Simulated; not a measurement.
Terminations of the (111) face of cubic ZrO2 (a high-symmetry phase, unstable at 0 K and held by its symmetry) against the chemical potential of O. Δμ(O) runs from -5.02 eV (Zr-rich) to 0 (O-rich), a span set by the bulk's formation energy; reservoirs: ½ O2(g), hcp Zr. Values are surface energies in J/m², without vibrational terms. Labels give the top and bottom planes; other terminations than these are not in the comparison.

Method: PBE (plane waves to 420 eV, PAW).

| Δμ(O) (eV) | O / O (stoichiometric) | Zr / Zr (excess 1 Zr) |
|---|---|---|
| -5.02 | 0.84 | 2.30 |
| -4.02 | 0.84 | 3.72 |
| -3.01 | 0.84 | 5.14 |
| -2.01 | 0.84 | 6.56 |
| -1.00 | 0.84 | 7.98 |
| 0.00 | 0.84 | 9.40 |
